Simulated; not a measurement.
Consider a 20-atom cell of Ba(Ti,Zr)O3 started in the perovskite structure, site fractions Ti 0.500, Zr 0.500, short-range order +0.33 among the nearest mixed sites (0 is random, a negative value favours unlike neighbours), space group Amm2 at the end, an ordered arrangement with Ti and Zr in alternate layers, relaxed from a start without symmetry. Its start:

```yaml
crystal:
  lattice:
    - [4.20180, 4.20267, -0.00011]
    - [-4.22066, 4.22155, -0.00029]
    - [0.00015, -0.00035, 8.21419]
  atoms:
    - { symbol: Ba, position: [0.99942, 0.01193, 0.00946] }
    - { symbol: Ba, position: [0.99936, 0.01274, 0.49372] }
    - { symbol: Ba, position: [0.49908, 0.51188, 0.00930] }
    - { symbol: Ba, position: [0.49928, 0.51278, 0.49372] }
    - { symbol: Ti, position: [0.49898, 0.03613, 0.25193] }
    - { symbol: Zr, position: [0.49916, 0.00266, 0.75182] }
    - { symbol: Ti, position: [0.99921, 0.53581, 0.25189] }
    - { symbol: Zr, position: [0.99917, 0.50271, 0.75187] }
    - { symbol: O, position: [0.49856, 0.98982, 0.01394] }
    - { symbol: O, position: [0.49871, 0.99002, 0.49044] }
    - { symbol: O, position: [0.99936, 0.48890, 0.01388] }
    - { symbol: O, position: [0.99909, 0.48874, 0.49053] }
    - { symbol: O, position: [0.23617, 0.73593, 0.25222] }
    - { symbol: O, position: [0.24819, 0.75133, 0.75224] }
    - { symbol: O, position: [0.73614, 0.23574, 0.25213] }
    - { symbol: O, position: [0.74708, 0.25252, 0.75263] }
    - { symbol: O, position: [0.26209, 0.23604, 0.25229] }
    - { symbol: O, position: [0.25023, 0.25111, 0.75268] }
    - { symbol: O, position: [0.76213, 0.73584, 0.25204] }
    - { symbol: O, position: [0.75105, 0.75251, 0.75199] }
```

These are PBE (plane waves to 420 eV, PAW) values and carry that method's errors. Scalar-relativistic, without spin–orbit coupling; the runs are not spin-polarised; PBE gaps are too small against experiment. Its k-point mesh 4×4×3, Fermi–Dirac width 0.01 eV.

### Question
Predict the alloy's volume, bond lengths and gap.

### Answer
| Property | Result |
|---|---|
| volume per atom | 14.38 Å³ |
| Ba–O bonds | 2.944 Å on average, from 2.826 to 3.141 (48) |
| Ba–Zr nearest distances (not bonds) | 3.639 Å on average, from 3.597 to 3.701 (16) |
| Ba–Ti nearest distances (not bonds) | 3.568 Å on average, from 3.458 to 3.696 (16) |
| O–Ti bonds | 2.061 Å on average, from 1.837 to 2.379 (12) |
| PBE gap over the mesh and listed points off it | 2.85 eV |
